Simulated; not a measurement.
Consider InAs in the zinc blende structure (space group F-43m, No. 216; a = 6.0874 Å).

One thing is altered: every In is replaced by Al, then cell and atoms are relaxed.

Levels (PAW, earlier PAW set): PBEsol (420 eV, no spin-orbit coupling); HSE06+SOC (420 eV, with spin-orbit coupling).

The geometry is relaxed with PBEsol.

| Quantity | Result |
|---|---|
| PBEsol valence-band top at Γ | 0.00, 0.00, 0.00 eV |
| PBEsol lowest conduction level above the VBM at special points | X 1.34 eV; Γ 1.91 eV; L 2.06 eV |

Problem. Predict the valence-band top at Γ and lowest conduction level above the VBM at special points from HSE06+SOC.

Solution. The valence-band top at Γ (three highest Kramers pairs, from the VBM) becomes 0.00, 0.00, -0.32 eV (PBEsol: 0.00, 0.00, 0.00 eV); the lowest conduction level above the VBM at special points becomes X 1.99 eV; Γ 2.79 eV; L 2.80 eV (PBEsol: X 1.34 eV; Γ 1.91 eV; L 2.06 eV). The threefold valence maximum splits by Δso ≈ 0.32 eV.

Single points use the geometry relaxed with PBEsol. HSE06 was sampled on its mesh, a few special points and the semilocal edge points, so its gap is an upper bound. The spin-orbit shifts are approximate. The levels and masses belong to the bands next to the band gap. No phonon test of stability was made. The runs without spin-orbit coupling are not spin-polarised.
